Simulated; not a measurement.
# rock-salt LiF (0 0 1) on zinc-blende GaAs (0 0 1) (film strained to the substrate, faces as cut)

A periodic stack without vacuum, rock-salt LiF (0 0 1) on zinc-blende GaAs (0 0 1) (film strained to the substrate, faces as cut): substrate slab As6Ga5, film F12Li12, surface cells [[1, 0], [1, 1]] and [[0, -1], [2, 1]], film strained by -0.1 and -0.1 %, faces As/As and FLi/FLi as cut (like faces can put a slab off its formula).

The start was prepared with a machine-learned potential, and the result is one local minimum, with the in-plane cell held and forces under 0.04 eV/Å; the film can end far from its bulk form.

Levels used, each named beside its values: PBE (plane waves to 420 eV, PAW); HSE06 (plane waves to 420 eV, PAW). Geometries and values that name no level are of the first. No spin–orbit coupling; PBE gaps are too small against experiment. Its k-point mesh 6×6×1, Fermi–Dirac width 0.05 eV. HSE06 ran on meshes of its own (6×6×6, 4×4×4); its edges and gaps are taken over the mesh and over extra points off it, mostly where PBE has its edges.

The interface area comes out as 16.5 Å². The period comes out as 30.73 Å and the gaps between the outermost planes at the two interfaces is 3.54 and 3.23 Å. The valence offset, film less substrate (PBE, at the middle of a substrate layer that carries a field) comes out as -2.65 eV, the valence offset, film less substrate (HSE06 edges on the PBE line-up, at the middle of a substrate layer that carries a field) is -3.97 eV and the conduction offset (HSE06 edges on the PBE line-up, at the middle of a substrate layer that carries a field) is +6.15 eV. The spin-polarised check at this geometry comes out as falls back to no moment and the slope of the mean potential energy in the substrate is +11.0 MV/cm × e.

```xyz
35
Lattice="4.0627 -0.0001 -0.0229 -0.0002 4.0623 -0.0642 -0.1689 1.5517 30.7095" Properties=species:S:1:pos:R:3 pbc="T T T"
As     0.0048     1.9514     4.0304
As     3.1222     2.8417     1.8511
As    -0.3560     2.1330     9.8256
As     1.6167     4.1279     6.9035
As    -0.3328     2.2242    15.6100
As     1.6847     4.2145    12.6619
Ga    -0.4356     4.0044     5.5010
Ga     1.8412     0.8643     2.6269
Ga    -0.3546     4.1866    11.2650
Ga     1.6680     2.1234     8.4096
Ga     1.6902     2.2106    14.1799
F      1.6072     4.3112    21.1591
F      3.6384     2.2808    21.1800
F      3.6281     4.2778    19.0997
F      1.5989     2.2464    19.1391
F      1.6258     4.3857    25.2363
F      3.6569     2.3540    25.2572
F      3.6472     4.3479    23.1858
F      1.6157     2.3171    23.2290
F      1.6526     4.4632    29.3345
F      3.6837     2.4281    29.3469
F      3.6704     4.4221    27.2572
F      1.6367     2.3932    27.2981
Li     3.6370     4.3104    21.0983
Li     1.6067     2.2807    21.1408
Li     1.5972     4.2773    19.1434
Li     3.6289     2.2434    19.1297
Li     3.6563     4.3853    25.1819
Li     1.6249     2.3544    25.2258
Li     1.6149     4.3480    23.1620
Li     3.6465     2.3168    23.1790
Li     3.6930     4.4507    29.2101
Li     1.6486     2.4291    29.2449
Li     1.6381     4.4230    27.2437
Li     3.6694     2.3910    27.2631
```
